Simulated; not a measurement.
# The (100) surface of bcc V in its 1x1 cell, outermost plane spacing 1.50 Å in the ideal cut

All values below come from r2SCAN, at the PBE geometry (plane waves to 500 eV, PAW).

Slab: 8 atoms, 10.5 Å thick at the start (thin: gaps and levels are the slab's own); k 13x13x1, smearing 0.1 eV, dipole-corrected; single point; on the structure that PBE left under its start's symmetry; no spin, no spin-orbit, no U.

The surface energy (mean of both faces) comes out as 161 meV/Å². The work function of the top face comes out as 3.73 eV and the cost is about 26 core-seconds (a rough figure).
